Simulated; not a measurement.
**S on the 1x1 (111) surface of rock-salt TiN (cut with top plane N), one in a 2x2 cell, started at the site 'hollow Ti'**

Host crystal: rock-salt TiN, a metal or without a clear band gap (PBE).

Calculation: PBE (plane waves to 420 eV, PAW).

Model: 29-atom slab, 6.9 Å thick at the start under the adsorbate (thin: gaps and levels are the slab's own), 5x5x1 mesh, Fermi-Dirac 0.1 eV, dipole correction, 12 atoms held, the rest relaxed; held to the start's symmetry, so lower structures may exist; no spin, no spin-orbit, no U, no dispersion correction. At the end it is bonded to 2 N + Ti. In PBE it is, or lies within 0.03 eV of, the lowest of the starts that converged.

```json
{
  "energy of the end state, in which the adsorbate is bonded to two surface N atoms, against ⅛ S8(g)": "0.60 eV",
  "work_function_of_the_top_face": "4.76 eV",
  "change_of_the_step_from_the_bottom_to_the_top_vacuum_level_against_the_clean_slab": "-1.95 eV",
  "energy_released_by_relaxation": "2.38 eV",
  "height of the binding atom over the mean of the host atoms within 0.3 Å of the top one": "1.131 Å",
  "largest_move_of_a_host_atom": "0.29 Å",
  "cost": "very roughly 21 core-minutes"
}
```

A negative adsorption energy means that the adsorbate is more stable on the surface than in its reference.
